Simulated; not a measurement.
System: CsCl-type ScPd. Method: PBE (plane waves, PAW).

Settings: plane-wave cutoff 520 eV, scalar-relativistic PAW data made under PBE.

Computed at the level's own relaxed cell.

Question: Estimate the lattice parameter a that the calculation returns.

Answer: 
- lattice parameter a = 3.314 Å

Computed values are for the static lattice.

The result took roughly 70 core-seconds.
